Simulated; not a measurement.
How far PBE and PBEsol part for Sr, biaxial strain +2.16 %, plane normal [110], relaxed out of plane

The reference is Sr in the fcc (Cu type) structure (space group Fm-3m, No. 225; a = 6.029 Å). Axes: x, y, z lie along the cube axes.

(Cell as relaxed with PBE.)

Levels (PAW): PBE (420 eV, without spin-orbit coupling); PBEsol (420 eV, no SOC).

Each level relaxes its own structure.

| base | PBE | PBEsol |
|---|---|---|
| volume per atom | 54.78 Å³ | 51.93 Å³ |
| lattice parameter a | 6.029 Å | 5.923 Å |
| band gap | zero | zero |

Modification: biaxial strain +2.16 %, plane normal [110], relaxed out of plane (Cartesian); in-plane vectors clamped, the third vector and the atoms free.

```json
[
 {"quantity": "pressure (mean of the normal stresses, compression positive)", "PBE": "-0.3 GPa", "PBEsol": "-0.4 GPa"},
 {"quantity": "volume per atom", "PBE": "56.56 Å³", "PBEsol": "53.77 Å³"}
]
```

PBE's volume per atom lies 2.79 Å³ above PBEsol's (5.2 %). Neither level is exact; PBEsol is the comparison here, not a measurement.

A biaxial case was relaxed in a doubled cell and then solved in the primitive one. Stability against distortions was not tested.
